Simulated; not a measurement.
Base system: FeS2 (space group Pa-3, No. 205; a = 5.4029 Å; non-magnetic). Axes: x, y, z lie along the cube axes.

Computed with r2SCAN, scalar-relativistic without spin-orbit coupling.

Now apply this change: an isotropic linear strain of +2.55 %; the atoms relax in the strained cell.

Q: Predict the stress tensor and what it implies for the stiffness.

A: Stress of the strained cell less that of the base (GPa, compression positive):
```
  -9.72    0.00    0.00
   0.00   -9.72    0.00
   0.00    0.00   -9.72
```

Then B = −ΔP/(ΔV/V₀) with ΔV/V₀ = 0.0785 gives secant stiffness values (nonlinear terms included at this strain): B ≈ 124 GPa.

As a check, the harmonic strain energy −½ V₀ Δσ:ε is 31 meV/atom; the computed energy rise is 34 meV/atom.

No phonon test of stability was made. Starting moments died away, wholly or in part, for the base; another magnetic solution may exist. The final runs are not spin-polarised.
